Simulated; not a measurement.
Y on the 1x1 (100) surface of rock-salt ZrN (cut with top plane N + Zr), one in a 2x2 cell, energies for each (42.2 Å²). Energies are against an atom of hcp Y, without zero-point or thermal terms; each row is named by its start.

Computed with PBE (plane waves to 420 eV, PAW).

Slab: 33 atoms, 7.0 Å thick at the start under the adsorbate (thin: gaps and levels are the slab's own); k 5x5x1, smearing 0.1 eV, dipole-corrected; 16 atoms held, the rest relaxed; each run with such symmetry as its start has; no spin, no spin-orbit, no U, no dispersion correction.

A negative adsorption energy means that the adsorbate is more stable on the surface than in its reference. Heights count from the host atoms within 0.3 Å of the top one.

| starting site | E_ads (eV) | height (Å) | nearest host atom (Å) | host atoms around it (loose cutoff, not all bonded) | Δ work function (eV) | lateral drift (Å) |
|---|---|---|---|---|---|---|
| top N | 1.31 | 2.34 | N 2.24 | N + 5 Zr | 0.17 | 0.0 |
| top Zr | 3.09 | 3.06 | Zr 3.08 | 5 Zr | 0.70 | 0.0 |
| hollow N-N-Zr-Zr | 2.04 | 2.23 | N 2.58 | 2 N + 6 Zr | 0.70 | 0.0 |
| bridge N-Zr (span 2.3 Å) | 1.31 | 2.33 | N 2.24 | N + 5 Zr | 0.17 | 1.1 |
